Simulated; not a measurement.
Starting geometry of a relaxation of a model of amorphous Mo₃₀N₁₅, as a machine-learned potential (CHGNet) left it. It is a model cell: composition and starting density were chosen by hand, and all elements were melted together. Formal charges leave 135 electrons over.

```xyz
45
Lattice="8.3251 0.0000 0.0000 0.0000 8.3251 0.0000 0.0000 0.0000 8.3251" Properties=species:S:1:pos:R:3 pbc="T T T"
Mo     4.4176     3.6077     2.8726
Mo     6.2432     1.1253     2.6374
Mo     7.4792     6.7570     2.8754
Mo     4.1058     0.7025     6.6212
Mo     5.9824     5.0293     1.0519
Mo     8.0492     2.9834     0.8504
Mo     3.5794     8.2661     0.8045
Mo     4.7606     6.8577     2.5418
Mo     3.5932     0.9781     3.6838
Mo     2.9614     5.4626     0.2132
Mo     0.2130     5.7716     0.3624
Mo     1.5000     7.8381     7.1959
Mo     2.5974     2.5091     0.2109
Mo     5.3370     2.5821     5.3215
Mo     6.4309     7.9087     0.2761
Mo     1.7252     2.8519     2.9939
Mo     2.9325     4.6248     5.6795
Mo     0.5878     0.4105     1.3147
Mo     5.6795     5.4241     4.5697
Mo     1.8030     5.5042     2.7573
Mo     7.5021     3.6527     3.7731
Mo     4.8740     6.3811     6.9888
Mo     0.2341     5.9413     5.4065
Mo     5.3712     2.3237     0.2246
Mo     7.3562     1.2407     6.9032
Mo     6.0235     8.0617     4.9776
Mo     0.3389     0.5412     4.3766
Mo     2.9824     7.0685     4.8365
Mo     6.9285     4.1232     6.8201
Mo     1.4885     2.4155     5.8964
N      1.0258     7.0267     3.8550
N      1.8213     7.0550     1.0068
N      4.9546     4.3834     6.2399
N      2.2748     0.5582     5.5152
N      4.1448     3.8850     0.7758
N      1.4493     4.1330     1.1420
N      2.5130     1.2357     1.9109
N      1.0378     4.1191     4.6366
N      6.7550     6.0377     7.7158
N      6.2935     3.1640     2.0027
N      3.2974     2.8067     4.6212
N      3.6934     5.4145     3.6778
N      1.5479     5.6898     6.9819
N      8.2374     1.8372     2.7796
N      0.8413     1.6271     7.7999
```

Calculation: PBE, scalar-relativistic without spin-orbit coupling (plane waves to 420 eV, PAW). Sampling: one k-point at (1/4, 1/4, 1/4); Fermi-Dirac width 0.1 eV; no spin polarisation, though the count of electrons is odd. One k-point is coarse where levels lie close to the Fermi energy, as here: forces can move by some tenths of an eV/Å on a denser mesh. The cell may change its volume and shape.

Cut-offs for bonds: Mo-Mo 3.04 Å, Mo-N 2.62 Å, N-N 1.70 Å. Two cations that share two anions don't count as bonded, nor two that share one unless they lie closer than Mo-Mo 2.95 Å.

Task: What does the relaxation do?

Result: The energy falls by 52 meV/atom in 18 steps, and the largest force component goes from 1.14 to 0.023 eV/Å. The run converged. The volume changes by -0.7 %, to 572.9 Å³ (the energy change holds a step of up to some meV/atom where a fresh plane-wave basis is taken at the new cell). Stress components of up to 0.1 GPa stay. Mean coordination at one set of cut-offs (metal atoms count anions alone where O, N, F or Cl are present): Mo 2.80 to 2.77, N 5.60 to 5.53.

Task: Which 6 atoms move most, and how (Å, apart from the cell's own change and a common shift)?

Result: 
```
atom     dx     dy     dz
----  -----  -----  -----
Mo9    0.26   0.02  -0.24
N43    0.27   0.17  -0.15
Mo12  -0.25   0.10   0.12
N34   -0.18   0.01   0.21
Mo23  -0.04  -0.21   0.12
N44   -0.01  -0.15   0.18
```
